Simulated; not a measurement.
The parent structure is PbSe in the rock salt structure (space group Fm-3m, No. 225).

```
PbSe
1.0
    0.00000     3.02042     3.02042
    3.02042     0.00000     3.02042
    3.02042     3.02042     0.00000
Pb Se
1 1
Cartesian
  0.00000   0.00000   0.00000
  3.02042   3.02042   3.02042
```

Cartesian axes are those of the cell as printed.

Level of theory: LDA (PAW, spin-orbit coupling left out).

For the base:

The valley order is L along ⟨111⟩ 0.05 eV; a point along ⟨110⟩, about 0.6 Å⁻¹ from Γ 0.94 eV and the pressure is 0.0 GPa.

It is then changed as follows: the cell is compressed by 2.00 % along z with no lateral relaxation; the atoms relax in the strained cell.

Task: Predict the new valley order, pressure and energy relative to the base.

Result: The valley order (the lowest conduction-band minima on the path, energy above the VBM, named in the base's zone) becomes L along [1-11] 0.04 eV; a point along [1-10], about 0.6 Å⁻¹ from Γ 0.93 eV (base: L along ⟨111⟩ 0.05 eV; a point along ⟨110⟩, about 0.6 Å⁻¹ from Γ 0.94 eV); the pressure (mean of the normal stresses, compression positive) goes from zero to 1.3 GPa; the energy grows by 5.6 meV/atom.

With Pb present, leaving out spin-orbit coupling can change the band edges. Whether these cells are dynamically stable was not tested. All final runs are without spin polarisation. Both gaps at L are slightly below the smearing width of 0.05 eV. The four L valleys stay equivalent under this strain, while the ⟨110⟩ ones split into two sets, of which the one in the xy plane is given.
